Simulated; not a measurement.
```xyz
20
Lattice="3.9942 4.0994 0.0000 -3.9628 4.0675 0.0002 0.0002 0.0008 7.8651" Properties=species:S:1:pos:R:3 pbc="T T T"
Na    -0.0673    -0.3086    -0.0068
Na    -0.0769    -0.2504     3.9266
Na    -0.1337     3.9840    -0.0061
K     -0.0409     4.0580     3.9274
Nb     1.8938     1.9400     1.9585
Nb     1.8939     1.9401     5.8951
Nb    -2.0264     1.9075     1.9352
Nb    -2.0261     1.9072     5.9169
O      2.1737     1.9352    -0.0047
O      2.0291     2.2943     3.9278
O     -2.0196     2.3333    -0.0046
O     -1.8280     1.9464     3.9279
O     -2.1823     4.1706     2.1302
O     -2.1817     4.1706     5.7254
O      2.2154     4.1782     1.7705
O      2.2153     4.1780     6.0846
O      0.0422     2.3315     1.8326
O      0.0422     2.3310     6.0237
O      0.0678     6.0394     2.0099
O      0.0679     6.0390     5.8466
```

All values below come from PBE (plane waves to 420 eV, PAW). Spin–orbit coupling is left out; the runs are not spin-polarised; PBE gaps are too small against experiment. Its k-point mesh 4×4×3, Fermi–Dirac width 0.01 eV.

### Question
Give the composition and order of this alloy cell, and its volume, bond lengths and gap.

### Answer
A 20-atom cell of (K,Na)NbO3 started in the perovskite structure, site fractions K 0.250, Na 0.750, short-range order -0.33 among the nearest mixed sites (0 is random, a negative value favours unlike neighbours), space group Pm at the end.
volume per atom: 12.78 Å³
Na–Nb bonds (within 1.22 times the sum of covalent radii): 3.463 Å on average, from 3.349 to 3.573 (24)
Nb–O bonds (within 1.22 times the sum of covalent radii): 2.023 Å on average, from 1.848 to 2.277 (24)
Na–O bonds (within 1.22 times the sum of covalent radii): 2.605 Å on average, from 2.446 to 2.809 (18)
K–O bonds (within 1.22 times the sum of covalent radii): 2.853 Å on average, from 2.716 to 3.124 (12)
check of the structure type: not passed: over a tenth of the atoms count other neighbours than the ideal type within 1.2 times their shortest bond (scaled by covalent radii), so no mixing enthalpy is given
PBE gap over the mesh and listed points off it: 2.17 eV
